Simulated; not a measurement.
Take ZrN in the rock salt structure (space group Fm-3m, No. 225; a = 4.552 Å) as the base.

One thing is altered: full substitution Zr → Hf, then cell and atoms are relaxed.

Levels (PAW): PBEsol (420 eV, without spin-orbit coupling); r2SCAN (500 eV, no spin-orbit coupling).

The geometry is relaxed with PBEsol.

* **PBEsol pressure**: 0.0 GPa

With r2SCAN at the same geometry, the pressure goes from zero to 4.6 GPa.

Single points use the geometry relaxed with PBEsol. Their cutoffs differ, which shifts pressures a little. No phonon test of stability was made. All final runs are without spin polarisation. An odd electron count without spin: HfN and ZrN.
